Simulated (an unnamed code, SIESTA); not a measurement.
# Si2W (P1, 3 atoms in the cell) computed with different codes at matched settings

Self-consistent single point.

```xyz
3
Lattice="-1.6074 1.6074 3.9010 1.6074 -1.6074 3.9010 1.6074 1.6074 -3.9010" Properties=species:S:1:pos:R:3 pbc="T T T"
Si     0.0125    -0.0053     2.6159
Si    -0.0107    -0.0016     5.1995
W     -0.0018     0.0069    -0.0133
```

Shared settings, as the unnamed code writes them: kpoints.mp_grid.grid = 7 7 9; magnetization.spin_orbit = true; scf.occupations.method = fermi_dirac; scf.occupations.width = 0.0073 Ry. Potentials and cutoffs stand in the table.

```
code                                                                                                                                                         model  pressure (GPa)  largest force (eV/Å)       cutoff
------  ----------------------------------------------------------------------------------------------------------------------------------------------------------  --------------  --------------------  -----------
SIESTA  GGA PBE with spin-orbit coupling, numerical atomic orbitals DZP, PseudoDojo PBE fully relativistic norm-conserving potentials (rewritten from UPF to PSML)               –                 0.325  grid 350 Ry
unnamed                                                                                                                    PBE with spin-orbit coupling, PAW files            4.12                 0.327      30.9 Ry
```

Size of the force on each atom (eV/Å): Sizes of forces hide their directions.

```
code      Si1    Si2     W3
------  -----  -----  -----
SIESTA  0.279  0.153  0.325
unnamed  0.254  0.172  0.327
```

A dash marks a value that a program does not give, or that is left out as unsure.

The spread over the programs that give each value: largest force within 0.002 eV/Å.

SIESTA uses small atom-centred bases, whose incompleteness enters pressures, forces and empty levels differently from a plane-wave cutoff.

The starting cell comes from a database of computed structures (which also holds hypothetical and non-ambient phases and stackings), without a prior relaxation at this level. Its atoms were displaced at random from the sites of space group no. 139.

Keys are those of the unnamed code.
